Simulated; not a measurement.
A self-consistent single point of a sheet of PbI2 (3 atoms in the cell) with the unnamed code.

Method of the run: LDA (PW92) with spin-orbit coupling, PAW files made with PBE (plane waves; the unnamed code).

```
CELL_PARAMETERS angstrom
      4.67812     0.00000     0.00000
     -2.33906     4.05137     0.00000
      0.00000     0.00000    17.74221
ATOMIC_POSITIONS crystal
  Pb 0.00000 0.00000 0.50000
  I  0.33333 0.66667 0.60546
  I  0.66667 0.33333 0.39454
```

Reference input (self-consistent single point, DFT, PBE, plane waves, PAW files): basis.ecutwfc = 420 eV; kpoints.mp_grid.grid = 4 4 1; hamiltonian.xc = pbe; hamiltonian.pseudopotentials = {kind: paw} (the program's default PAW files); scf.occupations.method = cold; scf.occupations.width = 0.05 eV. This run's input differs from it in these lines:

Unnamed-code input:
```diff
@@ -15,4 +15,7 @@
 hamiltonian:
-  xc: pbe
-  pseudopotentials: { paw: { folder: ./paw }, kind: paw }
+  xc: lda
+  pseudopotentials: { paw: { folder: ./paw }, kind: paw_fr }
+magnetization:
+  noncollinear: true
+  spin_orbit: true
 scf:
```

Log, with long lists cut:

```
SCF iter   1: F=—  HF=-26360.292239 eV  |F-HF|=—  |Δ(HF+E_count)|=         —  Δρ=8.41e-3  dr2=6.91e-1  dr2_m=0.00e0 (ungated)  ethr=1.50e-3  |M|=0.00e0 ∫|m|=0.00e0 μB  |m|>n=0.0e0 m-floor=0.0e0 τ_xc=0.0e0  β_m=0.30  ⟨swp⟩=2.0  Hψ=829  notcnv=0
all-band conjugate gradients solve this SCF's bands
preconditioner: auto → Resta (q_TF=auto, 1.972 Å⁻¹)
   [... lines left out ...]
SCF iter   6: F=—  HF=-26360.097966 eV  |F-HF|=—  |Δ(HF+E_count)|=   4.97e-5  S|Δr|=    0.00e0  Δρ=1.65e-5  dr2=1.81e-6  dr2_m=0.00e0 (ungated)  ethr=7.80e-8  |M|=0.00e0 ∫|m|=0.00e0 μB  |m|>n=0.0e0 m-floor=0.0e0 τ_xc=0.0e0  β_m=0.72  ⟨swp⟩=2.0  [...]
SCF iter   7: F=-26360.097966 eV  HF=-26360.097966 eV  |F-HF|=4.46e-9  |Δ(HF+E_count)|=   2.84e-7  S|Δr|=    0.00e0  Δρ=3.08e-6  dr2=3.07e-8  dr2_m=0.00e0 (ungated)  ethr=2.08e-10  |M|=0.00e0 ∫|m|=0.00e0 μB  |m|>n=0.0e0 m-floor=0.0e0 τ_xc=0.0e0  [...]
SCF 1 converged in 7 iterations: F = -26360.097966 eV  dr2 = 3.07e-8
Stability not checked (fill_not_monotonic)
Magnetization: |M| = 0.0000 μB,  M = (+0.0000, +0.0000, +0.0000) μB
Absolute magnetization: 0.0000 μB (∫|m|)
  site 0: m = (+0.0000, +0.0000, +0.0000) μB, |m| = 0.0000 μB  (R = 1.36 Å)
  site 1: m = (+0.0000, +0.0000, +0.0000) μB, |m| = 0.0000 μB  (R = 1.36 Å)
  site 2: m = (+0.0000, +0.0000, +0.0000) μB, |m| = 0.0000 μB  (R = 1.36 Å)
Free energy (F): -26360.097966 eV
Internal energy: -26360.097966 eV  (E = F + TS)
E sigma→0 (E₀):  -26360.097966 eV
Fermi energy:    -1.521362 eV
--- Forces (eV/Å), atoms counted from 1 ---
   [... lines left out ...]
  atom   3  I      0.00000000     0.00000000     0.40881973
--- Stress (GPa, compression-positive) ---
       -1.017512       0.000000       0.000000
        0.000000      -1.017512      -0.000000
        0.000000      -0.000000      -0.728909
  P = ⅓ Tr σ = -0.9213 GPa (-9.213 kbar)
  The stress holds the Pulay correction. Without it, at fixed plane waves, as pw.x and ABINIT print it: P = -0.9372 GPa
```

The run converged in 7 iterations. Against the reference run the largest force goes from 0.042 to 0.409 eV/Å and the gap on the mesh goes from 2.602 to 1.681 eV.

The starting cell was generated: these elements placed on a structure prototype, without a prior relaxation; it need not be a known phase or ordering of this composition. Its lattice was rescaled in the plane by a random factor within 2.5 % of one.
